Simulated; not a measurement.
Take CdGa₂Se₄ (space group I-4, No. 82; a = 5.726 Å, c = 10.781 Å) as the base. Axes: x, y, z lie along a, b, c of the conventional cell.

The values are results of an electronic-structure code, PBEsol, PAW, cutoff 420 eV, spin-orbit coupling left out, not measurements.

Now apply this change: the cell is stretched by 2.25 % along x with no lateral relaxation, atoms relaxed at fixed cell.

Q: Predict the stress tensor and what it implies for the stiffness.

A: Stress of the strained cell less that of the base (GPa, compression positive):
```
  -1.14   -0.01    0.00
  -0.01   -0.47    0.00
   0.00    0.00   -0.62
```

Then −Δσ_ii/ε with ε = 0.0225 gives secant stiffness values (nonlinear terms included at this strain): C11 ≈ 51 GPa, C12 ≈ 21 GPa and C13 ≈ 28 GPa.

Stability against distortions was not tested.
